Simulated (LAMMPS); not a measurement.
Atomistic model of a symmetric tilt boundary about [1-10] in Ni (fcc), boundary plane (332) of one grain on (-3-32) of the other.

Model: classical force field (static), pair style eam, the elements' _smf7.eam files (smf7), run in LAMMPS.

| Property | Value |
|---|---|
| boundary energy (lowest found) | 1.10 J/m² |
| excess volume | 0.26 Å |
| Σ | 11 |
| rotation about the axis | 129.5 ° |
| disorientation (full cubic symmetry) | 50.48 ° |
| largest excess energy of an atom | 0.31 eV |
| lattice constant at 0 K | 3.520 Å |
| cost | about 24 core-seconds (a rough figure) |

Potential: the _smf7.eam files of the LAMMPS distribution; the Cu file's header cites Foiles, Phys Rev B 32, 7685 (1985).
